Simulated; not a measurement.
## Cd(S,Se) alloys, zinc blende start, 16-atom cells

Cells and atoms relaxed. Order is of the mixed sites (0 random, negative unlike neighbours favoured); cells of high symmetry are ordered arrangements. Sheared cells and those that changed their type are left out. Enthalpies are against end members in the zinc blende type. The zinc blende type need not be the stable form of CdS and CdSe, so that mixing against the stable forms can cost more.

The numbers are results of PBE (plane waves to 420 eV, PAW), not measurements. No spin–orbit coupling; PBE gaps are too small against experiment.

| site fractions | space group | order in the first shell | volume (Å³/atom) | mixing enthalpy (meV a site of the first mixed sublattice) | PBE gap (eV) |
|---|---|---|---|---|---|
| (1) S 0.500, Se 0.500 | Ima2 | -0.17 | 27.84 | 14 | ? |
| (2) S 0.500, Se 0.500 | P-4m2 | -0.33 | 27.83 | 12 | 0.71 |
| (3) S 0.500, Se 0.500 | P-4m2 | -0.33 | 27.83 | 12 | 0.71 |

Task: Complete the blanks.

Result: 
- (1) S 0.500, Se 0.500, PBE gap (eV): 0.67
